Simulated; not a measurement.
## GaAs, pressure series

The parent structure is GaAs in a metallic β-tin-type form (space group I-4m2, 2 atoms a cell), not the zincblende form that is stable at ambient pressure.

Cell and atoms are relaxed at each pressure.

Calculations: PBEsol (plane waves to 420 eV, PAW, without spin-orbit coupling).

Notes on the quantities. enthalpy: H = E + PV relative to the base's energy.

| change | shortest interatomic distance | enthalpy |
|---|---|---|
| base | 2.639 Å | – |
| P = 0.3 GPa | 2.636 Å | +0.03 eV/atom |
| P = 0.7 GPa | 2.632 Å | +0.08 eV/atom |
| P = 1.5 GPa | 2.624 Å | +0.17 eV/atom |
| P = 3 GPa | … | … |
| P = 5 GPa | 2.593 Å | +0.55 eV/atom |
| P = 7.5 GPa | 2.574 Å | +0.82 eV/atom |

### Question
Complete the table.

### Answer

- P = 3 GPa, shortest interatomic distance: 2.610 Å
- P = 3 GPa, enthalpy: +0.34 eV/atom

Relaxations can't break the symmetry they start with, and stability was not tested.

The program is a code for electronic structure.
